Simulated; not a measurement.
Start from LiNbO3 (space group R-3c, No. 167; a = 5.182 Å, c = 13.648 Å (hexagonal axes)).

Method: PBEsol, PAW, cutoff 420 eV, scalar-relativistic without spin-orbit coupling.

Before the change:

The smallest direct gap is 2.65 eV, the band gap comes out as 2.55 eV and the gap character is indirect, Γ–S₀ (43 % along) → F.

Perturbation: cell and atoms relaxed at a pressure of 10 GPa.

### Question
What does the calculation give for the smallest direct gap after the change?

### Answer
The smallest direct gap goes up by 0.101 eV (2.65 eV → 2.76 eV).

### Question
Estimate the effect on the band gap.

### Answer
The band gap goes up by 0.14 eV, from 2.55 eV to 2.69 eV.

### Question
How does this affect the hole mass?

### Answer
The hole mass is 0.45 mₑ along c, 1.2 mₑ across (at Γ).

### Question
Predict the new gap character.

### Answer
The gap character changes from indirect, Γ–S₀ (43 % along) → F to indirect, Γ → F.

Load acts through the strain it causes; cell and atoms are relaxed under it. Masses are band curvatures over ±0.01 Å⁻¹ around the edge. No phonon test of stability was made. No other phases were tried under pressure.
